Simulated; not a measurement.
Response to strain in BaB6

Start from BaB6 (space group Pm-3m, No. 221; a = 4.241 Å). Axes: x, y, z lie along the cube axes.

Strains are applied to the cell and any free atomic positions relax; under biaxial strain the out-of-plane vector relaxes too.

Method: plane-wave PAW DFT at the PBEsol level (unnamed code 420 eV), no spin-orbit coupling.

Notes on the quantities. energy relative to the base: free energy F; pressure: mean of the normal stresses, compression positive.

```csv
variant,energy relative to the base,space group,shortest interatomic distance,pressure
base,0 meV/atom,Pm-3m (No. 221),1.736 Å,0.0 GPa
"biaxial strain +0.47 %, plane normal [110], relaxed out of plane",+0.5 meV/atom,Cmmm (No. 65),1.739 Å,(withheld)
isotropic strain +1.42 %,(withheld),Pm-3m (No. 221),1.770 Å,(withheld)
tensor shear ε_xz = −3.16 %,(withheld),Cmmm (No. 65),1.738 Å,0.4 GPa
```

Question: Complete the table.

Answer: 
- biaxial strain +0.47 %, plane normal [110], relaxed out of plane, pressure: -1.1 GPa
- isotropic strain +1.42 %, energy relative to the base: +8.9 meV/atom
- isotropic strain +1.42 %, pressure: -5.9 GPa
- tensor shear ε_xz = −3.16 %, energy relative to the base: +15 meV/atom

No phonon test of stability was made. All final runs are without spin polarisation.
